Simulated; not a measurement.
## Zr: response to strain

Consider Zr in the hcp (Mg type) structure (space group P6_3/mmc, No. 194; a = 3.2304 Å, c = 5.1788 Å; relaxed with 0.1 eV smearing). Axes: x lies along a and z along c of the hexagonal cell.

Strains are applied to the cell and any free atomic positions relax; under biaxial strain the out-of-plane vector relaxes too.

Levels (PAW): PBE (420 eV, no SOC); r2SCAN (500 eV, without spin-orbit coupling); PBE+SOC (420 eV, noncollinear with spin-orbit coupling).

Pressures by level, all at the geometries relaxed with PBE:

| case | PBE | r2SCAN | PBE+SOC |
|---|---|---|---|
| base | 0.0 GPa | 0.4 GPa | 0.0 GPa |
| biaxial strain −3.31 %, plane normal [001], relaxed out of plane | 3.2 GPa | 3.8 GPa | 3.2 GPa |
| biaxial strain +0.29 %, plane normal [001], relaxed out of plane | -0.3 GPa | 0.1 GPa | -0.3 GPa |
| isotropic strain −0.35 % | 1.0 GPa | 1.4 GPa | 1.0 GPa |
| strain tensor (xx, yy, zz, yz, xz, xy) = (−0.58, +2.83, +1.36, −0.21, −0.86, −0.03) % | -3.2 GPa | -2.8 GPa | -3.2 GPa |

Single points use the geometry relaxed with PBE. Their cutoffs differ, which shifts pressures a little. The spin-orbit shifts are approximate. No phonon test of stability was made. The runs without spin-orbit coupling are not spin-polarised.
